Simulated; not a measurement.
For CsCl-type LiCl (model structure), PBE (plane waves, PAW) gives:

| Quantity | Result |
|---|---|
| equilibrium lattice constant a | 3.281 Å |
| enthalpy of formation | -1.569 eV/atom |

Problem. What does HSE06 (plane waves, PAW) give for the same quantities?

Solution. 
- lattice constant a: 3.265 Å (decreases by 0.5 %)
- formation enthalpy: -1.645 eV/atom (moves by -0.076 eV/atom)

Changes are worked out from the printed values.

Unless a cell is named, each level is at its own relaxed cell (PBE 17.65, HSE06 17.40 Å³/atom).

Caveats: exact exchange on metals is sensitive to the k mesh and can open a false gap (HSE06). The program's density-functional and Hartree–Fock values are scalar-relativistic unless marked +SOC, with PAW data made under PBE.

A model structure was made by putting elements into a prototype or built by hand; it is no filed structure, need not be a known phase, and can be a saddle point held by its symmetry.
